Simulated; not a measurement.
# A self-consistent single point of Mn2Hg5 (P4/mbm, 14 atoms in the cell) with the unnamed code

Computed with PBEsol, default PAW files made with PBE (plane waves; the unnamed code).

Input as run:

Unnamed-code input:
```yaml
# Mn2Hg5
crystal:
  lattice:
    - [9.757700, 0.000000, 0.000000]
    - [0.000000, 9.757700, 0.000000]
    - [0.000000, 0.000000, 2.998000]
  atoms:
    - { symbol: Hg, position: [0.063000, 0.204000, 0.000000] }
    - { symbol: Hg, position: [0.796000, 0.063000, 0.000000] }
    - { symbol: Hg, position: [0.937000, 0.796000, 0.000000] }
    - { symbol: Hg, position: [0.204000, 0.937000, 0.000000] }
    - { symbol: Hg, position: [0.563000, 0.296000, 0.000000] }
    - { symbol: Hg, position: [0.296000, 0.437000, 0.000000] }
    - { symbol: Hg, position: [0.437000, 0.704000, 0.000000] }
    - { symbol: Hg, position: [0.704000, 0.563000, 0.000000] }
    - { symbol: Mn, position: [0.180000, 0.680000, 0.500000], spin: 4.0 }
    - { symbol: Mn, position: [0.320000, 0.180000, 0.500000], spin: 4.0 }
    - { symbol: Mn, position: [0.820000, 0.320000, 0.500000], spin: 4.0 }
    - { symbol: Mn, position: [0.680000, 0.820000, 0.500000], spin: 4.0 }
    - { symbol: Hg, position: [0.000000, 0.500000, 0.000000] }
    - { symbol: Hg, position: [0.500000, 0.000000, 0.000000] }
kpoints:
  mp_grid:
    grid: [3, 3, 7]
hamiltonian:
  xc: pbesol
  pseudopotentials:
    kind: paw
magnetization:
  spin_polarized: true
scf:
  occupations:
    method: gaussian
    width: 0.1 eV
output:
  forces: true
  eigenvalues: true
  stress: true
```

Output (repeated stretches shortened):

```
WARN basis.ecutwfc = 420 eV, the default
WARN dft: RAYON_NUM_THREADS=1 ignored (pool sized by the plan → 1); use --threads N
Pseudopotentials: kind: paw
Pseudopotential: Hg, paw, valence charge 20
Pseudopotential: Mn, paw, valence charge 15
Crystal: 14 atoms, lattice volume = 285.448 Å³
Basis set: ecut = 420 eV, 5511 PW (Γ), exchange–correlation on 144×144×48 points (8 copies of the dense FFT grid, shifted against one another)
Bands: 166, of which v1, the nominal top of the filled ones, is band 130 counted from 1 (129 counted from 0)
Symmetry: 16 space group operations
Space group: P4/mbm (ITA 127), of the structure as read, at distance tolerance 6.6e-5 Å
Magnetic group: BNS 127.387 (UNI 1047), of the structure as read, at distance tolerance 6.6e-5 Å
k-points: 12 of 63
PAW frozen core: Hg, regenerated for the run's functional, and the local potential with it
PAW frozen core: Mn, regenerated for the run's functional, and the local potential with it
Initial density: superposition of atomic densities (chi_scale 0.1, normalization cell)
Starting moments: Σ|m| = 16 μB on 4 of 14 sites
Initial wavefunctions: pseudopotential atomic-orbital guess
Eigensolver: davidson
Functional: x = pbesol(κ = 0.804, μ = 0.12345679012345678), c = pbesol(β = 0.046)
SCF iter   1: F=—  HF=-152152.052802 eV  |F-HF|=—  |Δ(HF+E_count)|=         —  Δρ=2.78e-2 (↑2.78e-2 ↓2.73e-2)  dr2=1.52e1  dr2_m=5.61e-2  M=14.517 μB ∫|m|=15.912 μB  β_m=0.30  ethr=3.10e-3  ⟨swp⟩=4.6  Hψ=12064  notcnv=0  defer=214
Mixer restart at iter 1: flushing history
all-band conjugate gradients solve this SCF's bands
preconditioner: auto → Kerker (q_TF=auto, 2.686 Å⁻¹)
spin=Collinear: Kerker preconditioning applied to the charge; magnetization (m = ρ↑ − ρ↓) channel mixes plain (no charge-response kernel on spin).
SCF iter   2: F=—  HF=-152152.715377 eV  |F-HF|=—  |Δ(HF+E_count)|=   6.63e-1  Δρ=1.94e-2 (↑1.70e-2 ↓1.94e-2)  dr2=8.28e0  dr2_m=2.60e-2  M=14.425 μB ∫|m|=15.877 μB  β_m=0.59  ethr=3.10e-3  ⟨swp⟩=2.0  Hψ=4851  notcnv=0  defer=552
   [... lines left out ...]
SCF iter  10: F=—  HF=-152152.204130 eV  |F-HF|=—  |Δ(HF+E_count)|=   3.15e-7  Δρ=2.36e-5 (↑1.37e-5 ↓2.36e-5)  dr2=5.24e-6  dr2_m=1.08e-7  M=15.152 μB ∫|m|=16.613 μB  β_m=0.99  ethr=2.54e-9  ⟨swp⟩=2.0  Hψ=5742  notcnv=0  defer=545
SCF iter  11: F=—  HF=-152152.204130 eV  |F-HF|=—  |Δ(HF+E_count)|=   4.05e-8  Δρ=8.47e-6 (↑8.47e-6 ↓4.45e-6)  dr2=5.34e-7  dr2_m=1.46e-8  M=15.152 μB ∫|m|=16.613 μB  β_m=0.97  ethr=2.02e-9  ⟨swp⟩=2.0  Hψ=6040  notcnv=0  defer=545
SCF iter  12: F=—  HF=-152152.204130 eV  |F-HF|=—  |Δ(HF+E_count)|=   8.34e-8  Δρ=1.80e-6 (↑1.14e-6 ↓1.80e-6)  dr2=7.11e-8  dr2_m=7.37e-10  M=15.152 μB ∫|m|=16.613 μB  β_m=0.98  ethr=2.05e-10  ⟨swp⟩=2.0  Hψ=6066  notcnv=0  defer=545
SCF iter  13: F=-152152.204130 eV  HF=-152152.204130 eV  |F-HF|=1.09e-8  |Δ(HF+E_count)|=   3.46e-9  Δρ=9.22e-7 (↑5.99e-7 ↓9.22e-7)  dr2=1.44e-8  dr2_m=1.22e-10  M=15.152 μB ∫|m|=16.613 μB  ethr=2.73e-11  ⟨swp⟩=9.6  Hψ=19027  notcnv=0
SCF 1 converged in 13 iterations: F = -152152.204130 eV  dr2 = 1.44e-8
WARN: an SCF from antiferromagnetic starting moments (0.00, 0.00, 0.00, 0.00, 0.00, 0.00, 0.00, 0.00, -4.00, 4.00, -4.00, 4.00, 0.00, 0.00 Bohr magnetons, atom …
SCF converged after 13 iterations
Magnetization: 15.1523 μB (137.5762 up, 122.4238 down)
Absolute magnetization: 16.6345 μB (∫|ρ↑−ρ↓|, with the PAW one-centre terms)
Spin contamination: 1.0486 ħ² per cell (⟨S²⟩ above its minimum at these occupations)
Per-site moments (μB) at R_I (Å): [(-0.029196984676480294, 1.2090224942832153), (-0.02919698467648138, 1.2090224942832153), (-0.02919698467648033, 1.2090224942832155), (-0.029196984676481106, 1.2090224942832155), (-0.029196984676480194, [...]
Free energy (F): -152152.204130 eV
Harris-Foulkes:  -152152.204130 eV  (|F-HF|=1.09e-8)
Internal energy: -152152.154905 eV  (E = F + TS)
E sigma→0 (E₀):  -152152.179518 eV
Entropy (-TS):   -0.049225 eV (-3.516 meV/atom)
Fermi energy:    15.608963 eV
--- Per-component energies (eV) ---
  E_band       = -4736.809149
  E_kinetic    = 7242.401790
  E_local      = -32566.161759  (includes V_loc(G=0)·N_el)
  E_nonlocal   = 1756.061288
  E_hartree    = 13836.752566
  E_xc         = -2636.794837
  E_vxc        = -3191.942746  (∫ρ·V_xc dr)
  E_paw        = -103102.275964  (= ΣΔE_a)
  E_vpaw       = -5650.674533  (= ΣTr[D̂ρ^β])
  E_aug_tail   = 0.008797  (compensation charges beyond the density's cutoff)
  E_ewald      = -36686.111899
  E_core_change = 3.965114  (= ΣΔE_core)
  E_smearing   = -0.049225  (= −TS)
  E_closure    = -0.000000  (closes the sum)
   [... lines left out ...]
  max |Σ_I F_I| component: 6.25e-17 eV/Å
--- Stress (GPa, compression-positive) ---
       -2.644962       0.000000       0.000000
        0.000000      -2.644962       0.000000
        0.000000       0.000000      -2.385103
  P = ⅓ Tr σ = -2.5583 GPa (-25.583 kbar)
  The stress holds the Pulay correction. Without it, at fixed plane waves, as pw.x and ABINIT print it: P = -2.6025 GPa
--- Band table (eV; the first three rows and the last of 24) ---
  k-point 0 ↑: bands = ["-99.8132", "-99.8132", "-99.7170", "-99.7168", "-99.7161", "-99.7161", "-99.7159", "-99.7159", "-99.7152", "-99.7150", "-65.4315", "-65.4314", "-65.4314", "-65.4314", "-48.2069", "-48.2069", "-48.1888", "-48.1888", [...]
  k-point 1 ↑: bands = ["-99.8130", "-99.8130", "-99.7167", "-99.7165", "-99.7158", "-99.7158", "-99.7157", "-99.7157", "-99.7150", "-99.7148", "-65.4307", "-65.4307", "-65.4307", "-65.4307", "-48.2061", "-48.2061", "-48.1880", "-48.1880", [...]
  k-point 2 ↑: bands = ["-99.8124", "-99.8124", "-99.7162", "-99.7160", "-99.7153", "-99.7153", "-99.7151", "-99.7151", "-99.7144", "-99.7142", "-65.4289", "-65.4289", "-65.4289", "-65.4289", "-48.2045", "-48.2045", "-48.1895", "-48.1895", [...]
  k-point 11 ↓: bands = ["-99.8026", "-99.8026", "-99.7089", "-99.7088", "-99.7081", "-99.7080", "-99.7079", "-99.7079", "-99.7071", "-99.7071", "-61.3989", "-61.3989", "-61.3989", "-61.3988", "-48.1931", "-48.1931", "-48.1885", "-48.1885", [...]
```

The run converged in 13 iterations.

The starting cell comes from a database of published, mostly measured structures (it also holds non-ambient and calculated ones), without a prior relaxation at this level. Spin-orbit coupling is off. The magnetic order is the one reached from the typed start; others were not searched systematically. The program warned that, by what it read of turns of the moments, another magnetic order lies lower. The unnamed code's pressure includes its estimate of the finite-basis (Pulay) stress.

Cost on one core of a shared machine: roughly 2 min.
